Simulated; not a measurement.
Model: alpha-Al2O3(0001), fully hydroxylated, (sqrt3 x sqrt3)R30 cell, 3 oxygen layers, lowest OH layer fixed; cell 8.3 x 8.3 Å at 120°; about 4 Å thick over the host's atoms, 18 atoms held. Method: PBE-D3(BJ) (plane waves to 420 eV, PAW). Sampling: 1x1x1 k points. The slab states were run without spin polarisation. No spin-orbit coupling. No Hubbard U. Results hold for this slab, coverage and mesh. No zero-point or entropy terms are included. Each state was relaxed from one prepared geometry.

End state of this step: SiH4 reduces the fragment of WF6: H goes to W and F to Si. Atoms near the product:

| atom | x (Å) | y (Å) | z (Å) |
|---|---|---|---|
| O(0) | 0.925 | 1.122 | 6.250 |
| O(3) | 4.600 | -1.543 | 10.094 |
| O(5) | -1.535 | 0.133 | 6.184 |
| O(8) | 0.726 | -1.374 | 6.175 |
| Al(12) | -0.037 | 0.010 | 5.039 |
| H(48) | 0.537 | 1.791 | 6.840 |
| H(53) | -1.399 | 0.244 | 7.139 |
| H(54) | -1.632 | -3.070 | 6.998 |
| H(55) | 2.517 | -2.121 | 6.289 |
| H(56) | 0.570 | -1.156 | 7.111 |
| W(a0) | 4.937 | -1.202 | 8.459 |
| F(a2) | 6.762 | -1.804 | 8.413 |
| F(a3) | 3.186 | -0.581 | 8.095 |
| F(a4) | 5.823 | 0.547 | 8.495 |
| F(a5) | -0.476 | -0.230 | 10.981 |
| Si(e0) | 0.781 | -0.379 | 9.986 |
| H(e1) | 4.727 | -2.881 | 8.141 |
| H(e2) | 0.191 | -0.559 | 8.618 |
| H(e3) | 1.592 | 0.862 | 10.028 |
| H(e4) | 1.550 | -1.596 | 10.350 |

What energy does it take to move SiH3F into the gas, one a cell, with the surface relaxed behind it, and what are its closest contacts before it leaves?

0.35 eV. Its closest contacts to the rest of the cell: H(e2)...H(56) 1.66 Å, H(e2)...H(53) 2.31 Å, H(e2)...O(8) 2.63 Å.
